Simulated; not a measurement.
Unnamed-code run on LuPt3 (P4mm, 4 atoms in the cell): self-consistent single point.

Method of the run: PBEsol, harder PAW files (source: dft) made with PBE (plane waves; the unnamed code).

The change in words: lattice scaled by 0.98; basis.ecutwfc: 420 eV → 305 eV; hamiltonian.pseudopotentials: {kind: paw} (the program's default PAW files) → {kind: paw, source: dft}. Reference geometry:
```xyz
4
Lattice="4.0256 0.0000 0.0000 0.0000 4.0256 0.0000 0.0000 0.0000 4.0256" Properties=species:S:1:pos:R:3 pbc="T T T"
Lu     0.0000     0.0000     0.0500
Pt     0.0000     2.0128     2.0128
Pt     2.0128     0.0000     2.0128
Pt     2.0128     2.0128     0.0000
```

Reference input (self-consistent single point, DFT, PBEsol, plane waves, default PAW files made with PBE): basis.ecutwfc = 420 eV; kpoints.mp_grid.grid = 7 7 7; hamiltonian.xc = pbesol; hamiltonian.pseudopotentials = {kind: paw} (the program's default PAW files); scf.occupations.method = fermi_dirac; scf.occupations.width = 0.1 eV. This run's input differs from it in these lines:

Unnamed-code input:
```diff
@@ -3,12 +3,12 @@
   lattice:
-    - [4.02556100, 0.00000000, 0.00000000]
-    - [0.00000000, 4.02556100, 0.00000000]
-    - [0.00000000, 0.00000000, 4.02556100]
+    - [3.94505000, 0.00000000, 0.00000000]
+    - [0.00000000, 3.94505000, 0.00000000]
+    - [0.00000000, 0.00000000, 3.94505000]
   atoms:
-    - { symbol: Lu, position_ang: [0.00000000, 0.00000000, 0.05000149] }
-    - { symbol: Pt, position_ang: [0.00000000, 2.01278050, 2.01278050] }
-    - { symbol: Pt, position_ang: [2.01278050, 0.00000000, 2.01278050] }
-    - { symbol: Pt, position_ang: [2.01278050, 2.01278050, 0.00000000] }
+    - { symbol: Lu, position_ang: [0.00000000, 0.00000000, 0.04900147] }
+    - { symbol: Pt, position_ang: [0.00000000, 1.97252500, 1.97252500] }
+    - { symbol: Pt, position_ang: [1.97252500, 0.00000000, 1.97252500] }
+    - { symbol: Pt, position_ang: [1.97252500, 1.97252500, 0.00000000] }
 basis:
-  ecutwfc: 420.0
+  ecutwfc: 305.0
 kpoints:
@@ -17,3 +17,3 @@
   xc: pbesol
-  pseudopotentials: { kind: paw }
+  pseudopotentials: { kind: paw, source: dft }
 scf:
```

Output (repeated stretches shortened):

```
SCF iter   1: F=—  HF=-51810.642060 eV  |F-HF|=—  |Δ(HF+E_count)|=         —  Δρ=2.92e-1  dr2=9.76e1  ethr=3.10e-3  ⟨swp⟩=5.7  Hψ=7501  notcnv=0
all-band conjugate gradients solve this SCF's bands
preconditioner: auto → Kerker (q_TF=auto, 2.845 Å⁻¹)
SCF iter   2: F=—  HF=-51799.799096 eV  |F-HF|=—  |Δ(HF+E_count)|=    1.08e1  Δρ=1.65e-1  dr2=3.37e1  ethr=3.10e-3  ⟨swp⟩=2.1  Hψ=4007  notcnv=0
   [... lines left out ...]
SCF iter   9: F=—  HF=-51793.110041 eV  |F-HF|=—  |Δ(HF+E_count)|=   8.06e-3  Δρ=8.26e-4  dr2=3.15e-4  ethr=2.99e-5  ⟨swp⟩=2.0  Hψ=3372  notcnv=0  defer=70
SCF iter  10: F=—  HF=-51793.109946 eV  |F-HF|=—  |Δ(HF+E_count)|=   9.54e-5  Δρ=2.67e-4  dr2=4.76e-5  ethr=3.99e-7  ⟨swp⟩=2.0  Hψ=3160  notcnv=0  defer=70
SCF iter  11: F=—  HF=-51793.110131 eV  |F-HF|=—  |Δ(HF+E_count)|=   1.85e-4  Δρ=2.46e-5  dr2=5.28e-7  ethr=6.03e-8  ⟨swp⟩=2.0  Hψ=3192  notcnv=0  defer=70
SCF iter  12: F=-51793.110131 eV  HF=-51793.110131 eV  |F-HF|=7.10e-9  |Δ(HF+E_count)|=   1.35e-7  Δρ=3.53e-6  dr2=8.07e-9  ethr=1.27e-10  ⟨swp⟩=9.6  Hψ=7952  notcnv=0
SCF 1 converged in 12 iterations: F = -51793.110131 eV  dr2 = 8.07e-9
Free energy (F): -51793.110131 eV
Internal energy: -51793.020487 eV  (E = F + TS)
E sigma→0 (E₀):  -51793.065309 eV
Entropy (-TS):   -0.089645 eV (-22.411 meV/atom)
Fermi energy:    23.706544 eV
--- Forces (eV/Å), atoms counted from 1 ---
  atom   1  Lu    -0.00000000     0.00000000    -1.74678585
  atom   2  Pt    -0.00000000     0.00000000     0.83753820
  atom   3  Pt     0.00000000     0.00000000     0.83753820
  atom   4  Pt    -0.00000000     0.00000000     0.07172037
--- Stress (GPa, compression-positive) ---
       15.410648       0.000000       0.000000
        0.000000      15.410648       0.000000
        0.000000       0.000000      14.756544
  P = ⅓ Tr σ = 15.1926 GPa (151.926 kbar)
  The stress holds the Pulay correction. Without it, at fixed plane waves, as pw.x and ABINIT print it: P = -1235.1343 GPa
```

The run converged in 12 iterations. Against the reference run the pressure goes from -0.02 to 15.19 GPa and the largest force goes from 0.525 to 1.747 eV/Å.

The starting cell comes from a database of computed structures (which also holds hypothetical and non-ambient phases and stackings), without a prior relaxation at this level. Its lattice was rescaled by up to half a per cent. One atom was moved a little off its site on purpose. For this run, on top of that: lattice scaled by 0.98. Spin polarisation is off. The unnamed code's pressure includes its estimate of the finite-basis (Pulay) stress. Without the estimate this run gives -1235.13 GPa. The cutoff lies far below the one recommended for these harder files, so the energy, forces and pressure are not converged with the basis. The changes against the reference run mix this basis error with the effect of the compression, and don't show what compression alone does.
